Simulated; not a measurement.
Take BaAg2GeS4 (space group I-42m, No. 121) as the base.

```cif
data_Ag4Ba2Ge2S8
_chemical_formula_sum 'Ge2 Ag4 S8 Ba2'
_space_group_name_H-M_alt 'I-42m'
_space_group_IT_number 121
_space_group_name_Hall 'I -4 2'
_cell_length_a 6.84597
_cell_length_b 6.84597
_cell_length_c 8.27942
_cell_angle_alpha 90.000
_cell_angle_beta 90.000
_cell_angle_gamma 90.000
loop_
_atom_site_label
_atom_site_type_symbol
_atom_site_symmetry_multiplicity
_atom_site_Wyckoff_symbol
_atom_site_fract_x
_atom_site_fract_y
_atom_site_fract_z
_atom_site_occupancy
Ge1 Ge 2 b 0.00000 0.00000 0.50000 1
Ag1 Ag 4 d 0.00000 0.50000 0.25000 1
S1 S 8 i 0.18965 0.18965 0.34396 1
Ba1 Ba 2 a 0.00000 0.00000 0.00000 1
```
(The calculation used a cell of 8 atoms; values per cell refer to that cell.)

Method: PBE, spin-orbit coupling left out.

One change was made to it. Results:

The lattice parameter a falls by 0.009 Å, from 6.846 Å to 6.837 Å; the gap character remains indirect, M → Γ; the hole mass goes from 0.84 mₑ along k, 0.49 mₑ across (at M) to 0.84 mₑ along k, 0.48 mₑ across (at M); the band gap is still 0.55 eV.

**Question.** Which of these changes matches the shifts?
A. pressure 7.5 GPa
B. pressure 0.3 GPa
C. pressure 3 GPa
D. pressure 1.5 GPa
E. pressure 5 GPa

**Answer.** B, pressure 0.3 GPa. For comparison, the lattice parameter a in the other runs: pressure 5 GPa gives 6.757 Å; pressure 1.5 GPa gives 6.817 Å; pressure 7.5 GPa gives 6.721 Å; pressure 3 GPa gives 6.790 Å.

Load acts through the strain it causes; cell and atoms are relaxed under it. Effective masses come from finite differences of ±0.01 Å⁻¹. Along k means along the line from Γ to the band edge. Whether these cells are dynamically stable was not tested. No other phases were tried under pressure.
